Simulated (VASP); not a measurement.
## ZrS2: stress against strain

ZrS2 (1T layered, P-3m1, 22.156 Å³/atom and stress up to 0.15 GPa in the relaxed cell, c along z) under an equal strain ε along x and y, with z held. PBEsol in VASP (plane waves, PAW), 480 eV, 10×10×6 Γ-centred mesh, Gaussian smearing 0.05 eV; ions are relaxed, or left where forces stay under 0.02 eV/Å, within the symmetry of each cell. Stress is positive for a compressed cell.

Here s stands for strain and y for stress xx.

```
strain (%)  stress xx (GPa)
----------  ---------------
-1.50                  2.45
-0.50                  0.72
0.00                  -0.12
0.50                  -0.87
1.00                  -1.61
1.50                  -2.31
3.00                      ?
```

Q: Fit y against s with a straight line, and predict the withheld value at s = 3.00.

A: Means: s 0.16667, y -0.290. About the means, the sum of products is -9.2550 and the sum of squares of s is 5.8333; the slope is their ratio. Least squares gives y = -0.026 - 1.5866·s. Residuals (row less fit): 0.096, -0.047, -0.094, -0.051, 0.003, 0.096; standard error 0.090 (degrees of freedom: 4). The slope gives the elastic constants C11 + C12 = 159 ± 4 GPa (± standard error of the fit, which holds the terms cut off). At the withheld row, y = -0.026 - 1.5866 × 3.0 = -4.786 GPa. The calculation gives -4.31 GPa, 0.476 GPa above the prediction (7.0 % of the range of y in the table). The row lies outside the fitted rows, so this is an extrapolation. From the scatter of the fitted rows alone, a prediction at this place has a standard error of 0.143 GPa, so the miss is 3.3 times that.

A polynomial of degree 2 through the 11 other runs of the series gives -4.24 there, so most of the miss is curvature that the fit leaves out. For ZrS2: without a dispersion term in the relaxation, distances and binding between the weakly bound layers, chains or molecules are unreliable, and so is what depends on them. Rows are the converged runs of the series near zero and its far end, less any whose ions stayed unrelaxed beside relaxed ones; series whose fitted rows scatter by over a few per cent of the range, as at a crossing or softening among them, aren't shown in this form. Most that stay on the fit to the last digits aren't either.
